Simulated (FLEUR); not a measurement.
FLEUR run on TiS₂ (P-3m1, 3 atoms in the cell): self-consistent single point.

Method: PBE, all-electron FLAPW (FLEUR), scalar-relativistic valence.

```
CELL_PARAMETERS angstrom
      1.67158    -2.89527     0.00000
      1.67158     2.89527     0.00000
      0.00000     0.00000     5.58828
ATOMIC_POSITIONS crystal
  Ti 0.00000 0.00000 0.00000
  S  0.33333 0.66667 0.25000
  S  0.66667 0.33333 0.75000
```

Reference input (self-consistent single point, DFT, PBE, all-electron FLAPW (FLEUR), scalar-relativistic valence): Kmax = 4 1/bohr; GmaxXC = 16 1/bohr; xcFunctional = pbe; jspins = 1; l_soc = F; mode = hist; fermiSmearingEnergy = 0.00367493 Htr; mesh (inpgen div1-3) = 9 9 5; inpgen gamma flag = false; Gmax = 16 1/bohr; numbands = 0; maxIterBroyd = 15. This run's input differs from it in these lines:

```diff
@@ -15,3 +15,3 @@
 &comp jspins=1 /
-&kpt div1=9 div2=9 div3=5 /
+&kpt div1=6 div2=6 div3=4 gamma=t /
 &end /
```

Output, abridged:

```
 Iteration:     1   Distance:      12.14024123 me/bohr^3
 Iteration:     2   Distance:      10.48252058 me/bohr^3
 Iteration:     3   Distance:       6.02620888 me/bohr^3
 Iteration:     4   Distance:      11.30734136 me/bohr^3
 Iteration:     5   Distance:       6.15162901 me/bohr^3
   [... 11 lines left out ...]
 Iteration:    17   Distance:       0.00014035 me/bohr^3
 Iteration:    18   Distance:       0.00006613 me/bohr^3
 Iteration:    19   Distance:       0.00001533 me/bohr^3
 Iteration:    20   Distance:       0.00000495 me/bohr^3
 Reset of history
 Run finished successfully
 Stop message:
   Structural relaxation: new displacements generated

[file out, last iteration]
             iter=     21
[...]
          total density-effective poten   -2.6072909867E+03
          total charge density-energy d   -9.3526953392E+01
 Updated energy parameters for spin:           1
[...]
 fermi energy and band-weighting factors:
    0.396930    0.487018    0.533457

[...]
FERMIE:
          first approx. to ef    (T=0)  :   0.262019 htr   (energy of the highest occ. eigenvalue)
          number of occ. states  (T=0)  :        287
          first approx. to seigv (T=0)  :  -8.569603 htr
          sum of weights of occ. states :  12.006944
          sum of semicore charge        :   0.000000 e
FERHIS:  Fermi-Energy by histogram:
          bandgap                     :   0.003297 htr
   [... lines left out ...]
          charge neutrality (T=0)     :   0.013889    (zero if the highest occ. eigenvalue is "entirely" occupied)
     EF_NEWTON:  Adjust Fermi-Energy by Newton-Method.
 Direct bandgap for spin            1 :    2.0811674403373503E-002  Htr
 ---->    free energy=                     -1652.3495687464 htr
   [... lines left out ...]
      extrapolation for T->0
 ---->    total electron energy=           -1652.3490389293 htr
 ***** TOTAL FORCES ON ATOMS *****
 TOTAL FORCE FOR ATOM TYPE=  1  X=  0.000   Y=  0.000   Z=  0.000
                       FX_TOT= 0.000000 FY_TOT= 0.000000 FZ_TOT= 0.000000
 TOTAL FORCE FOR ATOM TYPE=  2  X=  0.000   Y= -3.648   Z=  2.640
                       FX_TOT= 0.000000 FY_TOT= 0.000000 FZ_TOT= 0.011727
```

The run converged in 20 iterations. FLEUR gives forces in its relaxation mode, with a further iteration, so its stop message speaks of a relaxation. Against the reference run the free energy goes up by 6.3 meV/atom and the largest force goes from 0.587 to 0.603 eV/Å.

The starting cell has typed, rounded lattice constants, without a prior relaxation at this level. Its lattice was rescaled by a random factor within 2.5 % of one. Spin polarisation is off, so a magnetic state, if there is one, cannot be reached. Values depend on the basis (sphere radii, cutoffs, local orbitals), which need not be converged. The log's line on a gap gives a spacing of levels on this mesh, which the program prints for metals too.

Cost on one core of a shared machine: roughly 70 s.
